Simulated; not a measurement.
Band offsets of ZnO less AlN at a (10-10) junction, both in the wurtzite type on the lattice of ZnO strained by -2 %, plain interfaces, from a 4/4 superlattice relaxed at PBE. Every level ran on that geometry; hybrids on coarser meshes.

Levels used, each named beside its values: PBE (plane waves to 420 eV, PAW); r2SCAN (plane waves to 500 eV, PAW); HSE06 (plane waves to 420 eV, PAW); HSE06 with spin-orbit coupling (plane waves to 420 eV, PAW). Geometries and values that name no level are of the first. Values not marked SOC have no spin–orbit coupling; PBE gaps are too small against experiment. Its k-point mesh 7×5×1, Fermi–Dirac width 0.01 eV. HSE06 ran on meshes of its own (6×4×4, 5×3×1, 5×3×3); its edges and gaps are taken over the mesh and over extra points off it, mostly where PBE has its edges.

```
level                     valence offset (eV)  conduction offset (eV)  alignment
------------------------  -------------------  ----------------------  ---------
PBE                                     -0.10                   -2.96    type II
r2SCAN                                  -0.15                   -3.21    type II
HSE06 edges, PBE line-up                    ?                       ?          ?
HSE06                                       ?                       ?          –
HSE06+SOC                                   ?                       ?          ?
```

Task: What belongs in the gaps?

Result: 
- HSE06 edges, PBE line-up, valence offset (eV): -0.45
- HSE06 edges, PBE line-up, conduction offset (eV): -2.94
- HSE06 edges, PBE line-up, alignment: type II
- HSE06, valence offset (eV): -0.55
- HSE06, conduction offset (eV): -3.04
- HSE06+SOC, valence offset (eV): -0.55
- HSE06+SOC, conduction offset (eV): -3.04
- HSE06+SOC, alignment: type II

Against the last row, PBE's valence offset differs by +0.45 eV and its conduction offset by +0.08 eV (PBE less that row).
